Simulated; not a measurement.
Consider Sc-vacancy pair (Sc on one host In site, one In site vacant) in zinc-blende InP, charge state -3. Method: PBE, PAW (plane waves to 420 eV).

Cell of 64 host sites held at the relaxed PBE lattice; one k-point at (0.250, 0.250, 0.250); Fermi-Dirac width 0.05 eV, spin-restricted; finite-size errors left in. Static, classical nuclei. PBE gaps are too small, and in this host the defect's levels may merge with the bands. The charge state is imposed; whether it is stable for some Fermi level was not computed. Forms of the defect that were not tried may lie lower.

Barriers: single points on a 2×2×2 k-point mesh shifted by half a step at the bands' geometries (they differ from the bands' own by up to 0.05 eV, and are uncertain by about as much).

The step: one In atom jumps into the vacancy from a nearby In site (Sc-vacancy distance between ideal sites 4.21 Å throughout). Atoms about the jump, Cartesian Å from the middle of the jump, before and after:

| atom | x0 | y0 | z0 | x1 | y1 | z1 |
|---|---|---|---|---|---|---|
| In1 | -1.41 | -1.41 | 0.01 | 1.41 | 1.41 | -0.01 |
| P2 | 0.13 | 0.12 | -1.30 | -0.10 | -0.12 | -1.37 |
| P3 | -2.95 | 0.01 | 1.57 | -2.85 | -0.18 | 1.38 |
| P4 | 0.01 | -2.96 | 1.58 | -0.17 | -2.86 | 1.39 |
| P5 | 0.14 | 2.83 | 1.41 | -0.02 | 2.95 | 1.56 |
| P6 | 2.82 | 0.12 | 1.39 | 2.94 | -0.02 | 1.56 |
| In7 | -1.41 | 1.58 | 2.99 | -1.60 | 1.39 | 2.96 |
| In8 | 1.58 | -1.42 | 2.99 | 1.39 | -1.60 | 2.97 |
| P9 | 0.01 | 0.01 | 4.53 | -0.02 | -0.01 | 4.51 |
| Sc10 | 1.50 | -1.37 | -2.79 | 1.46 | -1.43 | -2.83 |

**Question.** Predict the transition state.

**Answer.** 
```json
[
 {"atom": "In1", "x": "-0.11", "y": "-0.09", "z": "0.58"},
 {"atom": "P2", "x": "-0.34", "y": "-0.37", "z": "-1.88"},
 {"atom": "P3", "x": "-2.77", "y": "0.04", "z": "1.55"},
 {"atom": "P4", "x": "0.05", "y": "-2.76", "z": "1.55"},
 {"atom": "P5", "x": "-0.04", "y": "2.73", "z": "1.50"},
 {"atom": "P6", "x": "2.74", "y": "-0.05", "z": "1.50"},
 {"atom": "In7", "x": "-1.60", "y": "1.61", "z": "3.21"},
 {"atom": "In8", "x": "1.62", "y": "-1.60", "z": "3.21"},
 {"atom": "P9", "x": "0.01", "y": "0.01", "z": "4.57"},
 {"atom": "Sc10", "x": "1.57", "y": "-1.48", "z": "-2.96"}
]
```
It lies 1.47 eV above the start and 1.47 eV above the end. The saddle point's order was not checked.
